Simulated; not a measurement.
A structure of (PbTe)1/(NaI)15 rock salt (110) superlattice on PbTe off equilibrium:

```
CELL_PARAMETERS angstrom
      4.64529     0.00000     0.00000
      0.00000     6.56870     0.00000
      0.00000     0.00000    36.89145
ATOMIC_POSITIONS crystal
  Pb 0.00000 0.00000 0.00000
  Te 0.00000 0.50000 0.00000
  Na 0.50000 0.50000 0.06271
  I  0.50000 0.00000 0.06271
  Na 0.00000 0.00000 0.12518
  I  0.00000 0.50000 0.12518
  Na 0.50000 0.50000 0.18765
  I  0.50000 0.00000 0.18765
  Na 0.00000 0.00000 0.25012
  I  0.00000 0.50000 0.25012
  Na 0.50000 0.50000 0.31259
  I  0.50000 0.00000 0.31259
  Na 0.00000 0.00000 0.37506
  I  0.00000 0.50000 0.37506
  Na 0.50000 0.50000 0.43753
  I  0.50000 0.00000 0.43753
  Na 0.00000 0.00000 0.50000
  I  0.00000 0.50000 0.50000
  Na 0.50000 0.50000 0.56247
  I  0.50000 0.00000 0.56247
  Na 0.00000 0.00000 0.62494
  I  0.00000 0.50000 0.62494
  Na 0.50000 0.50000 0.68741
  I  0.50000 0.00000 0.68741
  Na 0.00000 0.00000 0.74988
  I  0.00000 0.50000 0.74988
  Na 0.50000 0.50000 0.81235
  I  0.50000 0.00000 0.81235
  Na 0.00000 0.00000 0.87482
  I  0.00000 0.50000 0.87482
  Na 0.50000 0.50000 0.93729
  I  0.50000 0.00000 0.93729
```

Computed with PBE (plane waves to 420 eV, PAW). Spin–orbit coupling is left out. Its k-point mesh 7×5×1, Fermi–Dirac width 0.01 eV.

Question: What forces act on the atoms (eV/Å, in the order given), and what is the pressure?

Answer: 
| atom | Fx | Fy | Fz |
|---|---|---|---|
| Pb1 | 0.000 | 0.000 | 0.000 |
| Te2 | 0.000 | 0.000 | 0.000 |
| Na3 | 0.000 | 0.000 | -0.296 |
| I4 | 0.000 | 0.000 | 0.223 |
| Na5 | 0.000 | 0.000 | 0.100 |
| I6 | 0.000 | 0.000 | 0.093 |
| Na7 | 0.000 | 0.000 | -0.015 |
| I8 | 0.000 | 0.000 | -0.029 |
| Na9 | 0.000 | 0.000 | 0.005 |
| I10 | 0.000 | 0.000 | 0.008 |
| Na11 | 0.000 | 0.000 | -0.001 |
| I12 | 0.000 | 0.000 | -0.002 |
| Na13 | 0.000 | 0.000 | 0.000 |
| I14 | 0.000 | 0.000 | 0.001 |
| Na15 | 0.000 | 0.000 | 0.000 |
| I16 | 0.000 | 0.000 | 0.000 |
| Na17 | 0.000 | 0.000 | 0.000 |
| I18 | 0.000 | 0.000 | 0.000 |
| Na19 | 0.000 | 0.000 | 0.000 |
| I20 | 0.000 | 0.000 | 0.000 |
| Na21 | 0.000 | 0.000 | 0.000 |
| I22 | 0.000 | 0.000 | -0.001 |
| Na23 | 0.000 | 0.000 | 0.001 |
| I24 | 0.000 | 0.000 | 0.002 |
| Na25 | 0.000 | 0.000 | -0.005 |
| I26 | 0.000 | 0.000 | -0.008 |
| Na27 | 0.000 | 0.000 | 0.015 |
| I28 | 0.000 | 0.000 | 0.029 |
| Na29 | 0.000 | 0.000 | -0.100 |
| I30 | 0.000 | 0.000 | -0.093 |
| Na31 | 0.000 | 0.000 | 0.296 |
| I32 | 0.000 | 0.000 | -0.223 |

Pressure: -0.10 GPa.
